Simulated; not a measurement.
A computed series for MgO: carrier doping

The parent structure is MgO in the rock salt structure (space group Fm-3m, No. 225; a = 4.215 Å).

Carriers are added at fixed cell with a uniform background; the Fermi–Dirac width is that of 300 K.

Level of theory: Kohn–Sham DFT with the PBEsol functional, run with PAW and 420 eV plane waves, no spin-orbit coupling, earlier PAW set.

Notes on the quantities. Fermi level from band edge: Fermi level relative to the doped band's edge (positive inside the band; to 0.05 eV).

| variant | Fermi level from band edge | gap between the host's bands |
|---|---|---|
| undoped | – | 4.62 eV |
| electrons 1.0×10^21 cm⁻³ | +0.85 eV | 4.60 eV |
| electrons 7.0×10^21 cm⁻³ | +2.35 eV | 4.49 eV |
| electrons 1.0×10^22 cm⁻³ | +2.75 eV | 4.43 eV |
| electrons 2.0×10^22 cm⁻³ | +3.35 eV | 4.28 eV |
| holes 1.0×10^21 cm⁻³ | ___ | ___ |
| holes 7.0×10^21 cm⁻³ | +0.25 eV | 4.86 eV |
| holes 1.0×10^22 cm⁻³ | +0.30 eV | 4.96 eV |
| holes 2.0×10^22 cm⁻³ | +0.40 eV | 5.31 eV |

Problem. Complete the table.

Solution. 
- holes 1.0×10^21 cm⁻³, Fermi level from band edge: +0.05 eV
- holes 1.0×10^21 cm⁻³, gap between the host's bands: 4.65 eV

Charged cell with a jellium background: band edges are those of the host's band count, energies are not comparable with the neutral cell, and many-body gap narrowing is missing. All runs are without spin polarisation and keep the carriers spread evenly over the crystal: magnetism of the holes, which heavy hole doping of oxides can bring, and their trapping as polarons were not tried. No phonon test of stability was made.
